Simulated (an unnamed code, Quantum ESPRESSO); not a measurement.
A Quantum ESPRESSO input for a self-consistent single point of Si2Mo (I4/mmm, 3 atoms in the cell) (DFT, PBE, plane waves, GBRV 1.5 ultrasoft (PBE) pseudopotentials):

```fortran
&control
 calculation = 'scf'
 prefix = 'si2mo'
 outdir = './tmp/'
 pseudo_dir = './'
 tprnfor = .true.
 tstress = .true.
/
&system
 ibrav = 7
 A = 3.1652960000
 C = 7.7211460000
 nat = 3
 ntyp = 2
 ecutwfc = 40
 ecutrho = 320
 occupations = 'smearing'
 smearing = 'gauss'
 degauss = 0.019992
/
&electrons
 conv_thr = 1.0e-11
/
ATOMIC_SPECIES
Si    28.0850  si_pbe_v1.uspp.F.UPF
Mo    95.9500  mo_pbe_v1.uspp.F.UPF
ATOMIC_POSITIONS crystal
Si    0.0000000000    0.6645700000    0.6645700000
Si    0.0000000000    0.3354300000    0.3354300000
Mo    0.0000000000    0.0000000000    0.0000000000
K_POINTS automatic
14 14 14  0 0 0
```

Problem. Give the unnamed-code input for the same structure, mesh, smearing and functional.

Solution. This is the input that was run; spellings and numerical settings could be chosen otherwise.

Unnamed-code input:
```yaml
crystal:
  lattice:
    - [-1.582648, 1.582648, 3.860573]
    - [1.582648, -1.582648, 3.860573]
    - [1.582648, 1.582648, -3.860573]
  atoms:
    - { symbol: Si, position: [0.664570, 0.664570, 0.000000] }
    - { symbol: Si, position: [0.335430, 0.335430, 0.000000] }
    - { symbol: Mo, position: [0.000000, 0.000000, 0.000000] }
basis:
  ecutwfc: 420.0
kpoints:
  mp_grid: { grid: [14, 14, 14] }
hamiltonian:
  xc: pbe
  pseudopotentials: { paw: { folder: ./paw }, kind: paw }
scf:
  occupations: { method: gaussian, width: 0.272 }
output:
  forces: true
  eigenvalues: true
  stress: true
```

Basis, cutoffs, solver keys and any potentials are the target program's own. This input uses DFT, PBE, plane waves, PAW files.

The starting cell comes from a database of computed structures (which also holds hypothetical and non-ambient phases and stackings), without a prior relaxation at this level. Its lattice was rescaled by a random factor within 2.5 % of one. For this run, on top of that: lattice scaled by 0.98.
